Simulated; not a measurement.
Consider NiMoP (space group P-62m, No. 189; a = 5.7942 Å, c = 3.7081 Å; non-magnetic).

Calculations: PBEsol (PAW; 420 eV plane waves; spin-orbit coupling left out).

Before the change:

The c/a ratio is 0.640 and the lattice parameter a comes out as 5.794 Å. The band gap is zero.

Modification: As takes the place of Mo on all its sites; the structure is relaxed again.

Tabulated Pauling electronegativity and covalent radius: Mo 2.16, 1.54 Å; As 2.18, 1.19 Å.

What happens to the c/a ratio, lattice parameter a and band gap?

The c/a ratio falls by 0.031 (0.640 → 0.609); the lattice parameter a rises by 0.395 Å to 6.189 Å; the band gap is still zero.

Whether these cells are dynamically stable was not tested. As relaxed here, NiAsP is a hypothetical phase, not in the database extracts checked. Seeded moments were not kept for Mo → As and the base. The final runs are not spin-polarised. An odd electron count without spin: NiMoP.
